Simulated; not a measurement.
# BeTe: response to strain

The reference is BeTe in the zinc blende structure (space group F-43m, No. 216).

```
CELL_PARAMETERS angstrom
      0.00000     2.83183     2.83183
      2.83183     0.00000     2.83183
      2.83183     2.83183     0.00000
ATOMIC_POSITIONS crystal
  Te 0.75000 0.75000 0.75000
  Be 0.00000 0.00000 0.00000
```

Cartesian axes are those of the cell as printed.

Strains are applied to the cell and any free atomic positions relax; under biaxial strain the out-of-plane vector relaxes too.

All numbers come from Kohn–Sham DFT with the PBE functional, run with PAW and 420 eV plane waves, spin-orbit coupling left out.

Candidates:
(a) biaxial strain −0.90 %, plane normal [111], relaxed out of plane
(b) tensor shear ε_xy = +0.47 %
(c) strain tensor (xx, yy, zz, yz, xz, xy) = (−1.33, −0.99, −0.34, +0.82, +0.27, +1.22) %
(d) tensor shear ε_yz = −3.44 %

Notes on the quantities. energy relative to the base: free energy F.

Task: Order them by energy relative to the base, highest first.

Result: (d) tensor shear ε_yz = −3.44 % (+17 meV/atom), (c) strain tensor (xx, yy, zz, yz, xz, xy) = (−1.33, −0.99, −0.34, +0.82, +0.27, +1.22) % (+6.5 meV/atom), (a) biaxial strain −0.90 %, plane normal [111], relaxed out of plane (+1.6 meV/atom), (b) tensor shear ε_xy = +0.47 % (+0.3 meV/atom)

No phonon test of stability was made.
